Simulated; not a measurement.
```xyz
12
Lattice="2.5572 0.0000 0.0000 -1.2786 2.2146 0.0000 0.0000 0.0000 12.6338" Properties=species:S:1:pos:R:3 pbc="T T T"
B      0.0000     0.0000    -0.0018
N      0.0000     0.0000     1.5815
B      0.0000     2.9528     2.1065
N      0.0000     2.9528     3.6763
B      0.0000     1.4764     4.2033
N      0.0000     1.4764     5.7863
B      0.0000     2.9528     6.3161
N      0.0000     2.9528     7.8980
B      0.0000     1.4764     8.4280
N      0.0000     1.4764    10.0101
B      0.0000     2.9528    10.5353
N      0.0000     2.9528    12.1051
```

These are PBE (plane waves to 420 eV, PAW) values and carry that method's errors. Spin–orbit coupling is left out; PBE gaps are too small against experiment. Its k-point mesh 9×9×2, Fermi–Dirac width 0.01 eV.

Which polytype is this, and how does it compare with the cubic form?

BN 6H (hchhhc), stacking ACBCBC, hexagonality 67 %, space group P3m1 (a stacking that need not occur in nature); +10.5 meV/atom against 3C, layer spacing over a = 0.8234 (ideal 0.8165), PBE gap 5.58 eV.
